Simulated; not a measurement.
The reference is SrTiO₃ in the cubic perovskite structure (space group Pm-3m, No. 221; a = 3.936 Å).

(Cell as relaxed with PBE.)

Levels (PAW): PBE (420 eV, no spin-orbit coupling); r2SCAN (500 eV, without spin-orbit coupling).

Each level relaxes its own structure.

```json
[
 {"base": "volume per atom", "PBE": "12.20 Å³", "r2SCAN": "11.93 Å³"},
 {"base": "lattice parameter a", "PBE": "393.6 pm", "r2SCAN": "390.7 pm"},
 {"base": "band gap", "PBE": "1.84 eV", "r2SCAN": "2.26 eV"}
]
```

Modification: Ba takes the place of Sr on all its sites, then cell and atoms are relaxed.

| quantity | PBE | r2SCAN |
|---|---|---|
| lattice parameter a | 401.9 pm | (withheld) |
| shift of the gap caused by the change | -0.06 eV | (withheld) |
| band gap | 1.78 eV | (withheld) |
| smallest direct gap | 1.90 eV | (withheld) |

Question: What does r2SCAN give?

Answer: 
- lattice parameter a, r2SCAN: 399.4 pm
- shift of the gap caused by the change, r2SCAN: -0.09 eV
- band gap, r2SCAN: 2.17 eV
- smallest direct gap, r2SCAN: 2.28 eV

PBE's lattice parameter a lies 2.5 pm above r2SCAN's (0.6 %); PBE's shift of the gap caused by the change lies 0.03 eV above r2SCAN's; PBE's band gap lies 0.39 eV below r2SCAN's; PBE's smallest direct gap lies 0.38 eV below r2SCAN's. Neither level is exact; r2SCAN is the comparison here, not a measurement.

Stability against distortions was not tested. The final runs are not spin-polarised. Many cubic perovskites are stable only at high temperature; tilts and polar distortions were not tested. This is not the structure that BaTiO3 has at room temperature and ambient pressure.
